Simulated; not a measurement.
The parent structure is HgSe in the zinc blende structure (space group F-43m, No. 216; a = 6.260 Å). Axes: x, y, z lie along the cube axes.

Method: PBE (plane waves to 420 eV, PAW, no SOC).

Before the change:

```
Quantity                         Result
-----------------------------  --------
Shortest interatomic distance  271.1 pm
Pressure                        0.0 GPa
```

One thing is altered: biaxial strain +1.67 %, plane normal [111], relaxed out of plane (Cartesian); in-plane vectors clamped, the third vector and the atoms free.

**Question.** Estimate the effect on the shortest interatomic distance and pressure.

**Answer.** The shortest interatomic distance increases by 0.67 pm, from 271.1 pm to 271.7 pm; the pressure (mean of the normal stresses, compression positive) goes from zero to -0.8 GPa.

Whether these cells are dynamically stable was not tested. All final runs are without spin polarisation. Gaps under 0.05 eV, about the width of the smearing, are given as zero.

The program is a first-principles code.
